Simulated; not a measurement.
An input (PBE, PAW, 420 eV (spin-orbit coupling left out), earlier PAW set):

Input:
```yaml
crystal:
  lattice:
    - [0, 2.4530237465, 2.5707688863]
    - [2.4530237465, 0, 2.5707688863]
    - [2.4530237465, 2.4530237465, 0]
  atoms:
    - { symbol: N, position: [0, 0, 0] }
    - { symbol: Y, position: [0.5, 0.5, 0.5] }
basis: { ecutwfc: 420, ecutrho_ratio: 4, xc_grid: 2, fft_grid_basis: typed }
kpoints: { mp_grid: { grid: [12, 12, 12] } }
hamiltonian:
  xc: pbe
  dispersion: none
  pseudopotentials: { paw: { folder: ./paw }, kind: paw }
scf: { occupations: { method: fermi_dirac, width: 0.05 }, convergence: { dr2_threshold: 0.0000000002 } }
relax: { f_tol: 0.005, max_steps: 50 }
output: { forces: true, stress: true }
checkpoint: { write: state.ck, write_every: 1000 }
```

Q: Which symmetry and how many k-points will the program report, and about how many plane waves at Γ?

A: Space group I4/mmm (ITA 139) with 16 operations, k-points 163 of 1728, and 601 plane waves at Γ.

Q: And the final pressure?

A: -6.10 GPa (compression positive).

The cells carry an imposed strain or load. Whether these cells are dynamically stable was not tested. The cell was made from YN in the rock salt structure (space group Fm-3m, No. 225) by this change: uniaxial strain ε_zz = +4.80 %.
